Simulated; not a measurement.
# silicon (0 0 1) on Si0.75Ge0.25, ordered (0 0 1) (film strained to the substrate, started from cuts of the bulks and a machine-learned relaxation; slabs Ge6Si16 and Si24, which can lie off the formulas)

A periodic stack without vacuum, silicon (0 0 1) on Si0.75Ge0.25, ordered (0 0 1) (film strained to the substrate, started from cuts of the bulks and a machine-learned relaxation; slabs Ge6Si16 and Si24, which can lie off the formulas): substrate slab Ge6Si16, film Si24, surface cells [[0, -1], [1, 0]] and [[0, -1], [2, 1]], film strained by +1.1 and +1.1 %, outermost planes GeSi/GeSi and Si/Si as cut, which need not be the usual terminations and can put a slab off its formula.

The start was prepared with a machine-learned potential, and the result is one local minimum, with the in-plane cell held and forces under 0.04 eV/Å; the film can end far from its bulk form.

Methods: PBE (plane waves to 420 eV, PAW); HSE06 (plane waves to 420 eV, PAW). Geometries and values that name no level are of the first. No spin–orbit coupling; PBE gaps are too small against experiment. Its k-point mesh 4×4×1, Fermi–Dirac width 0.05 eV. HSE06 ran on meshes of its own (4×4×4, 3×3×3); its edges and gaps are taken over the mesh and over extra points off it, mostly where PBE has its edges.

interface area: 30.6 Å²
period: 32.11 Å
heights between the nearest atoms of the two slabs at the two interfaces: 1.38 and 2.21 Å (the two are unlike: at the first the diamond-type bonding runs on, at the second the atoms of both facing planes pair into dimers, so the small offsets below are not those of an ideal epitaxial interface alone)
Ge–Si contacts across the interfaces within 1.22 times the sum of covalent radii: 3, mean 2.42 Å
Si–Si contacts across the interfaces within 1.22 times the sum of covalent radii: 3, mean 2.38 Å
valence offset, film less substrate (PBE): -0.06 eV
valence offset, film less substrate (HSE06 edges on the PBE line-up): -0.07 eV
conduction offset (HSE06 edges on the PBE line-up): -0.02 eV
spin-polarised check at this geometry: falls back to no moment

```yaml
crystal:
  lattice:
    - [5.53138, 0.00055, -0.19821]
    - [-0.00027, 5.53290, 0.07853]
    - [1.11581, 2.32499, 32.13031]
  atoms:
    - { symbol: Ge, position: [0.89176, 0.88809, 0.11724] }
    - { symbol: Si, position: [0.36065, 0.40367, 0.11761] }
    - { symbol: Ge, position: [0.47044, 0.01879, 0.03449] }
    - { symbol: Si, position: [0.78318, 0.36092, 0.03500] }
    - { symbol: Si, position: [0.12500, 0.17702, 0.07169] }
    - { symbol: Si, position: [0.62291, 0.66136, 0.07621] }
    - { symbol: Ge, position: [0.87886, 0.80773, 0.28966] }
    - { symbol: Si, position: [0.37488, 0.30946, 0.28959] }
    - { symbol: Si, position: [0.62603, 0.13097, 0.15812] }
    - { symbol: Si, position: [0.12613, 0.61694, 0.16293] }
    - { symbol: Ge, position: [0.38252, 0.85492, 0.20360] }
    - { symbol: Si, position: [0.87068, 0.34928, 0.20348] }
    - { symbol: Si, position: [0.12628, 0.08646, 0.24626] }
    - { symbol: Si, position: [0.62686, 0.57401, 0.24687] }
    - { symbol: Ge, position: [0.87757, 0.72199, 0.46207] }
    - { symbol: Si, position: [0.37741, 0.22234, 0.46155] }
    - { symbol: Si, position: [0.62637, 0.04264, 0.33242] }
    - { symbol: Si, position: [0.12768, 0.53127, 0.33294] }
    - { symbol: Ge, position: [0.37770, 0.76557, 0.37598] }
    - { symbol: Si, position: [0.87656, 0.26530, 0.37550] }
    - { symbol: Si, position: [0.12568, 0.00022, 0.41875] }
    - { symbol: Si, position: [0.62883, 0.48731, 0.41880] }
    - { symbol: Si, position: [0.87815, 0.17956, 0.54680] }
    - { symbol: Si, position: [0.37772, 0.67905, 0.54726] }
    - { symbol: Si, position: [0.13280, 0.44750, 0.50491] }
    - { symbol: Si, position: [0.62257, 0.95348, 0.50495] }
    - { symbol: Si, position: [0.37900, 0.13664, 0.63121] }
    - { symbol: Si, position: [0.87763, 0.63714, 0.63171] }
    - { symbol: Si, position: [0.62964, 0.40881, 0.58921] }
    - { symbol: Si, position: [0.12659, 0.90733, 0.58927] }
    - { symbol: Si, position: [0.88075, 0.09568, 0.71584] }
    - { symbol: Si, position: [0.37675, 0.59338, 0.71590] }
    - { symbol: Si, position: [0.12916, 0.36552, 0.67335] }
    - { symbol: Si, position: [0.62793, 0.86587, 0.67397] }
    - { symbol: Si, position: [0.38501, 0.04910, 0.80015] }
    - { symbol: Si, position: [0.87322, 0.55550, 0.80035] }
    - { symbol: Si, position: [0.62933, 0.32372, 0.75780] }
    - { symbol: Si, position: [0.12867, 0.82302, 0.75832] }
    - { symbol: Si, position: [0.89474, 0.01921, 0.88453] }
    - { symbol: Si, position: [0.36408, 0.50137, 0.88459] }
    - { symbol: Si, position: [0.12983, 0.28228, 0.83982] }
    - { symbol: Si, position: [0.62900, 0.78038, 0.84491] }
    - { symbol: Si, position: [0.47453, 0.88649, 0.96438] }
    - { symbol: Si, position: [0.78211, 0.55269, 0.96556] }
    - { symbol: Si, position: [0.62995, 0.23996, 0.92504] }
    - { symbol: Si, position: [0.12780, 0.73681, 0.92915] }
```
